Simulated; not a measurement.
Take TiAl (space group P4/mmm, No. 123; a = 2.824 Å, c = 4.075 Å; relaxed with 0.1 eV smearing) as the base. Axes: x, y, z lie along a, b, c of the conventional cell.

Computed with PBE, no spin-orbit coupling.

For the base:

```
Property                         Value
-----------------------------  -------
Shortest interatomic distance  2.824 Å
```

Modification: uniaxial strain ε_zz = −0.50 %, all other strain components held at zero, atoms relaxed at fixed cell.

**Question.** How does this affect the energy relative to the base?

**Answer.** The energy stays essentially unchanged.

**Question.** Predict the new stress.

**Answer.** The stress (xx, yy, zz, yz, xz, xy; compression positive) amounts to (0.4, 0.4, 0.9, 0.0, 0.0, 0.0) GPa.

Stability against distortions was not tested. All final runs are without spin polarisation.
